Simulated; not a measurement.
The reference is BaZrO$_{3}$ in the cubic perovskite structure (space group Pm-3m, No. 221).

```
CELL_PARAMETERS angstrom
      4.22716     0.00000     0.00000
      0.00000     4.22716     0.00000
      0.00000     0.00000     4.22716
ATOMIC_POSITIONS crystal
  Ba 0.00000 0.00000 0.00000
  Zr 0.50000 0.50000 0.50000
  O  0.50000 0.00000 0.50000
  O  0.00000 0.50000 0.50000
  O  0.50000 0.50000 0.00000
```

Cartesian axes are those of the cell as printed.

Method: PBE (plane waves to 420 eV, PAW, spin-orbit coupling left out).

For the base:

```
Property   Result
--------  -------
Band gap  3.18 eV
```

One thing is altered: tensile biaxial strain of 2.40 % in the plane normal to [001], as in epitaxy on a mismatched substrate; the out-of-plane cell vector and the atoms relax.

Task: What does the calculation give for the energy relative to the base after the change?

Result: The energy rises by 16 meV/atom.

Task: How does this affect the band gap?

Result: The band gap decreases by 0.20 eV, from 3.18 eV to 2.98 eV.

Whether these cells are dynamically stable was not tested.

The program is an electronic-structure code.
